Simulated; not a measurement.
System: cubic perovskite RbCaF₃ (cubic form, which distorts at low temperature). Method: PBE-D4 (PAW).

Run with plane-wave cutoff 520 eV, 8×8×8 k mesh, Fermi–Dirac smearing 0.01 eV, scalar-relativistic PAW data made under PBE.

The cell is scaled about its equilibrium volume:

| V (Å³/atom) | P (GPa) | direct gap at Γ (eV) | smallest gap on the k mesh (eV) |
|---|---|---|---|
| 17.056 | 3.48 | 6.924 | 6.811 |
| 17.419 | 2.19 | 6.822 | 6.696 |
| 17.782 | 1.03 | 6.722 | 6.586 |
| 18.145 | 0.00 | 6.626 | 6.480 |
| 18.508 | -0.92 | 6.533 | 6.379 |
| 18.871 | -1.75 | 6.442 | 6.282 |
| 19.234 | -2.49 | 6.355 | 6.189 |

The fundamental gap (6.48 eV at the equilibrium volume, with added k points) lies elsewhere than Γ–Γ.

Note: the relaxation could not lower the start's symmetry, so the cell can be a saddle point above a distorted one.

Spin–orbit coupling is not included.
